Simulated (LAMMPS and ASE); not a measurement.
Interatomic potentials scored against PBE on 5 thermal frames of Pd (fcc), 32 atoms, from DFT MD at 1520 K and 0 GPa (started from the crystal; by its diffusion the run was solid).

Reference: DFT, PBE, plane waves, the unnamed code's default PAW set, run with the unnamed code on a 2x2x2 k-point mesh shifted by half a step, without spin polarization; rms force 0.97 eV/Å, static pressure -2.2 GPa, which carries the basis error of a finite cutoff. Potentials ran in LAMMPS and ASE. The MPtrj networks were trained on PBE and PBE+U, and their training set holds relaxations of crystals, many of these compositions among them. Potentials trained on another functional, or fitted to measurement, also carry the gap between that and the reference.

- EAM-type universal-3 set of Foiles, Baskes and Daw: classical MD, LAMMPS pair style eam, the elements' _u3.eam files (universal-3 set of Foiles, Baskes and Daw)
- fitted Lennard-Jones: Lennard-Jones 12-6 pair potential, with sigma and epsilon fitted to these very forces
- MEAM library.meam-Pd: classical MD, LAMMPS pair style meam, file library.meam (library.meam-Pd)
- CHGNet r2SCAN: CHGNet transfer-learned on r2SCAN data
- CHGNet 0.3.0: CHGNet 0.3.0, trained on MPtrj (PBE and PBE+U)
- SevenNet-0: SevenNet-0, trained on MPtrj
- SevenNet-l3i5: SevenNet-l3i5, trained on MPtrj
- EMT: effective-medium theory as shipped with ASE

**Question.** Order EAM-type universal-3 set of Foiles, Baskes and Daw, fitted Lennard-Jones, MEAM library.meam-Pd, CHGNet r2SCAN, CHGNet 0.3.0 by force error, lowest first.

**Answer.** CHGNet 0.3.0 (0.17 eV/Å), fitted Lennard-Jones (0.22 eV/Å), EAM-type universal-3 set of Foiles, Baskes and Daw (0.41 eV/Å), CHGNet r2SCAN (0.58 eV/Å), MEAM library.meam-Pd (0.99 eV/Å)
